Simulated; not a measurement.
rock salt AlN, (001) cell, strained to AlN +2.0% (AlN held in this type, which need not be the stable form; held in plane at the lattice of AlN strained by +2 %): strain +2.00 and +2.00 % in plane, -1.49 % along the normal after relaxing.

```
CELL_PARAMETERS angstrom
      2.93588     0.00000     0.00000
      0.00000     2.93588     0.00000
      0.00000     0.00000     4.01005
ATOMIC_POSITIONS crystal
  Al 0.00000 0.00000 0.00000
  N  0.50000 0.50000 0.00000
  Al 0.50000 0.50000 0.50000
  N  0.00000 0.00000 0.50000
```

Values marked by level come from PBE (plane waves to 420 eV, PAW); HSE06 (plane waves to 420 eV, PAW). Geometries and values that name no level are of the first. No spin–orbit coupling; PBE gaps are too small against experiment. Its k-point mesh 11×11×8, Fermi–Dirac width 0.01 eV. HSE06 ran on meshes of its own (7×7×5); its edges and gaps are taken over the mesh and over extra points off it, mostly where PBE has its edges.

All levels ran on one geometry.

```json
[
 {"level": "PBE", "mesh": "11×11×8", "gap (eV)": "3.94", "valence edge over the mean potential (eV)": "6.62", "conduction edge (eV)": "10.57"},
 {"level": "HSE06", "mesh": "7×7×5", "gap (eV)": "5.26", "valence edge over the mean potential (eV)": "5.79", "conduction edge (eV)": "11.06"}
]
```
